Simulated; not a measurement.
**Step by step: energy change from cell B to cell A (F taken out, in a slab cell with 16 atoms a plane)**

Consider the energy change from cell B to cell A (F taken out, in a slab cell with 16 atoms a plane). Reaction: cell B → cell A + F (atom). Negative: the products are lower in energy.

A: a slab of LiF (rock salt, Fm-3m) cut along (100), 95 atoms, square cell of 8.14 Å (66.2 Å²), symmetry P4mm, 10.2 Å thick under 16 Å of vacuum, in-plane vectors held at the crystal's; planes from bottom to top: Li8F8 × 5 | Li8F7, its two faces unlike (dipole correction applied); F missing from the crystal's sites; spin state with PBE: net moment 1.0 μB a cell.

B: a slab of LiF (rock salt, Fm-3m) cut along (100), 96 atoms, square cell of 8.14 Å (66.2 Å²), symmetry P4/nmm, 10.2 Å thick under 16 Å of vacuum, in-plane vectors held at the crystal's; planes from bottom to top: Li8F8 × 6; all atoms within 0.5 Å of the crystal's sites, so no reconstruction; spin state with PBE: run without spin.

An isolated F atom (doublet) in a box of 11 × 11 × 12 Å.

The program with PAW potentials; structures come from PBE relaxations, nuclei static, no net charge. The program runs with its default PAW set. Other levels take these structures. The lattices are those relaxed with PBE, so at other levels the solids can be strained. Larger cells are relaxed from a start prepared with the learned potential CHGNet, on a coarser mesh till forces fall under 0.03 eV/Å, which some starts already meet. A dispersion term (D3(BJ), or D4 for r2SCAN) was computed beside these levels and is taken off wherever the name lacks it. Spin states are those reached from the starting moments, not proven ground states. Cell A has symmetry P4mm and got no random move, so less symmetric positions, which may lie lower, weren't tried.

Total energies of the cells in eV, at zero smearing width. They compare only within one column; the weights balance every element.

| cell | atoms | weight | r2SCAN |
|---|---|---|---|
| A: LiF(100) slab with F sites empty | 95 | +1 | -48061.68252 |
| B: LiF(100) slab | 96 | −1 | -48875.48762 |
| F (atom) | 1 | +1 | -805.97692 |

r2SCAN: (-48061.68252) − (-48875.48762) + (-805.97692) = 7.828 eV.

What follows from the r2SCAN value: Per mole of the reaction as written, 7.828 eV × 96.485 = 755.3 kJ.
